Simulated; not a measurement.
# A computed series for Ti: response to strain

Consider Ti in the hcp (Mg type) structure (space group P6_3/mmc, No. 194; a = 2.9364 Å, c = 4.6402 Å; relaxed with 0.1 eV smearing). Axes: x lies along a and z along c of the hexagonal cell.

Strains are applied to the cell and any free atomic positions relax.

Level of theory: r2SCAN (PAW, no SOC).

Candidates:
(a) uniaxial strain ε_xx = −0.50 %
(b) uniaxial strain ε_xx = −2.50 %
(c) uniaxial strain ε_xx = −1.50 %
(d) uniaxial strain ε_xx = −2.00 %
(e) uniaxial strain ε_xx = −3.00 %

Notes on the quantities. energy relative to the base: free energy F.

Question: Order them by energy relative to the base, lowest first.

Answer: (a) uniaxial strain ε_xx = −0.50 % (+0.2 meV/atom), (c) uniaxial strain ε_xx = −1.50 % (+2.2 meV/atom), (d) uniaxial strain ε_xx = −2.00 % (+4.0 meV/atom), (b) uniaxial strain ε_xx = −2.50 % (+6.3 meV/atom), (e) uniaxial strain ε_xx = −3.00 % (+9.1 meV/atom)

Stability against distortions was not tested. The final runs are not spin-polarised.
